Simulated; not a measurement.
zinc blende AlAs, (111) cell, strained to GaAs (held in plane at the lattice of GaAs): strain +0.31 and +0.31 % in plane, -0.16 % along the normal after relaxing.

```
CELL_PARAMETERS angstrom
      4.06308     0.00000     0.00000
     -2.03154     3.51873     0.00000
      0.00000     0.00000     9.90621
ATOMIC_POSITIONS crystal
  Al 0.00000 0.00000 0.99978
  As 0.00000 0.00000 0.25022
  Al 0.33333 0.66667 0.33311
  As 0.33333 0.66667 0.58355
  Al 0.66667 0.33333 0.66645
  As 0.66667 0.33333 0.91689
```

Values marked by level come from PBE (plane waves to 420 eV, PAW); PBE with spin-orbit coupling (plane waves to 420 eV, PAW); HSE06 (plane waves to 420 eV, PAW). Geometries and values that name no level are of the first. Values not marked SOC have no spin–orbit coupling; PBE gaps are too small against experiment. Its k-point mesh 9×9×3, Fermi–Dirac width 0.01 eV. HSE06 ran on meshes of its own (6×6×2); its edges and gaps are taken over the mesh and over extra points off it, mostly where PBE has its edges.

All levels ran on one geometry.

```
level     mesh  gap (eV)  valence edge over the mean potential (eV)  conduction edge (eV)
-------  -----  --------  -----------------------------------------  --------------------
PBE      9×9×3      1.49                                       1.05                  2.53
HSE06    6×6×2      2.11                                       0.61                  2.72
PBE+SOC  9×9×3      1.40                                       1.13                  2.53
```
